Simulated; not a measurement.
Consider a 16-atom cell of Zn(Se,O) started in the zinc blende structure, site fractions Se 0.625, O 0.375, short-range order -0.07 among the nearest mixed sites (0 is random, a negative value favours unlike neighbours), space group R3m at the end, an ordered arrangement that its symmetry holds. Its start:

```xyz
16
Lattice="0.1408 5.3640 5.3640 5.3640 0.1408 5.3640 5.3640 5.3640 0.1408" Properties=species:S:1:pos:R:3 pbc="T T T"
Zn     0.2120     0.1823     0.1823
Zn     2.6816     2.3447     0.0700
Zn     2.6816     0.0700     2.3447
Zn     5.4228     2.8112     2.8112
Zn    -0.0777     2.5339     2.5339
Zn     2.9347     5.5463     2.9644
Zn     2.9347     2.9644     5.5463
Zn     5.0971     5.4340     5.4340
O      1.3232     1.3922     1.3922
Se     3.9600     4.0256     1.3484
Se     3.9600     1.3484     4.0256
Se     6.8018     4.1902     4.1902
Se     1.3452     3.9568     3.9568
O      4.1447     6.7562     4.0757
O      4.1447     4.0757     6.7562
Se     6.7780     6.7125     6.7125
```

The mixing enthalpy is taken against the end members in the zinc blende type (which need not be the stable form of ZnO), relaxed in the same cell and mesh.

These are PBE (plane waves to 420 eV, PAW) values and carry that method's errors. No spin–orbit coupling; PBE gaps are too small against experiment. Its k-point mesh 4×4×4, Fermi–Dirac width 0.01 eV.

### Question
Predict the alloy's volume, bond lengths, mixing enthalpy and gap.

### Answer
```
Quantity                                                                                          Result
----------------------------------------------------------  --------------------------------------------
volume per atom                                                                                 19.04 Å³
Se–Zn bonds (within 1.22 times the sum of covalent radii)   2.436 Å on average, from 2.357 to 2.498 (20)
O–Zn bonds (within 1.22 times the sum of covalent radii)     2.068 Å on average, from 2.002 to 2.100 (9)
mixing enthalpy per site of the mixed sublattice                                                 363 meV
departure of the mean lattice parameter from Vegard's line                                        +0.5 %
PBE gap over the mesh and listed points off it                                       closed or nearly so
```

Zinc blende would give the three O atoms 12 bonds to Zn. Only 9 remain within the limit: the other three stretched past it in the relaxation and aren't in the average, so the oxygen is no longer fully fourfold coordinated.
